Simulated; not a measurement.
Base system: GaSb in the zinc blende structure (space group F-43m, No. 216).

Space group F-43m (No. 216); a = 6.111 Å, b = 6.111 Å, c = 6.111 Å, α = 90.00°, β = 90.00°, γ = 90.00°

| atom | site | symmetry | x | y | z |
|---|---|---|---|---|---|
| Ga | 4a | -43m | 0.0000 | 0.0000 | 0.0000 |
| Sb | 4d | -43m | 0.7500 | 0.7500 | 0.7500 |
(The calculation used a cell of 2 atoms; values per cell refer to that cell.)

Calculations: PBEsol (plane waves to 420 eV, PAW, no SOC).

Now apply this change: the cell is scaled by 0.9700 in all directions, atoms relaxed at fixed cell.

**Question.** Estimate the electron mass after the change.

**Answer.** The electron mass is 1.7 mₑ along k, 0.085 mₑ across (at L). The base has no mass to compare with: PBEsol leaves it almost no gap (0.001 eV, at Γ), though real GaSb is a semiconductor with a clear gap.

**Question.** Estimate the effect on the energy relative to the base.

**Answer.** The energy grows by 42 meV/atom.

Spin-orbit coupling, missing from the scalar runs, can matter with Sb. The levels and masses belong to the bands next to the band gap. The cells carry an imposed strain or load. Effective masses come from finite differences of ±0.01 Å⁻¹. Along k means along the line from Γ to the band edge. Whether these cells are dynamically stable was not tested. The final runs are not spin-polarised.

The program is a code for electronic structure.
